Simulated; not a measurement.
**HgS, alloy series**

Base system: HgS in the zinc blende structure (space group F-43m, No. 216; a = 5.876 Å).

The other end (x = 1) is AuS in the zinc blende structure (space group F-43m, No. 216; a hypothetical phase, not in the database extracts checked): 21.53 Å³/atom, gap zero; this end may not be an ambient phase.

Au replaces a fraction x of Hg; each row is one arrangement (x, atoms in the cell, starting space group or random), fully relaxed.

Computed with PBEsol (PAW, without spin-orbit coupling), earlier PAW set.

Notes on the quantities. mixing energy: to 0.01 eV only: unlike meshes or grids; against an end that may be hypothetical.

| variant | density | mixing energy | shortest interatomic distance |
|---|---|---|---|
| base | 7.62 g/cm³ | – | 254.4 pm |
| x(Au) = 0.25, 8 atoms, Cm | 7.93 g/cm³ | +0.02 eV/atom | 239.9 pm |
| x(Au) = 0.333, 6 atoms, P3m1 | 8.04 g/cm³ | +0.02 eV/atom | 242.6 pm |
| x(Au) = 0.5, 4 atoms, P-4m2 | 8.21 g/cm³ | +0.03 eV/atom | 241.8 pm |
| x(Au) = 0.5, 4 atoms, R3m | 8.25 g/cm³ | +0.02 eV/atom | 241.7 pm |

These are small ordered cells, not random alloys; other orderings at the same x differ. Spin-orbit coupling, missing from the scalar runs, can matter with Hg. Stability against distortions was not tested. The final runs are not spin-polarised. An odd electron count without spin: Hg3AuS4, AuS, Hg2AuS3 and HgAuS2. A zero or small gap of HgS can be the functional's error rather than a property of the material.
